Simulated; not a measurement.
## BaTiO3, pressure series

Consider BaTiO3 (space group R3m, No. 160; a = 5.6353 Å, c = 6.9259 Å (hexagonal axes)).

Cell and atoms are relaxed at each pressure.

The values are results of PBEsol (PAW; 420 eV plane waves; without spin-orbit coupling), earlier PAW set, not measurements.

```
P (GPa)  V (Å³/atom)
-------  -----------
-2.00         12.922
-1.00         12.806
0.30          12.667
0.70          12.626
1.50          12.549
3.00          12.413
5.00          12.250
7.50          12.069
10.00         11.910
```

Question: Fit a third-order Birch–Murnaghan equation of state.

Answer: Least squares on P(V) = (3B₀/2)[(V₀/V)^(7/3) − (V₀/V)^(5/3)]·[1 + (3/4)(B₀′ − 4)((V₀/V)^(2/3) − 1)] gives V₀ = 12.70 Å³/atom, B₀ = 121 GPa and B₀′ = 8.0.

Between the base and pressure 10 GPa the gap moves from 2.32 eV to 1.92 eV, a mean slope of -40 meV/GPa.

The polar distortion fades under pressure: the two Ti–O distances are 1.88 and 2.12 Å in the base and 1.95 and 1.96 Å at 10 GPa, where the structure is almost cubic. The fitted B₀ and B₀′ and the gap slope include this change and are not those of a fixed structure type under plain compression. No phonon test of stability was made. Competing high-pressure phases were not computed. The final runs are not spin-polarised. This is not the structure that BaTiO3 has at room temperature and ambient pressure.
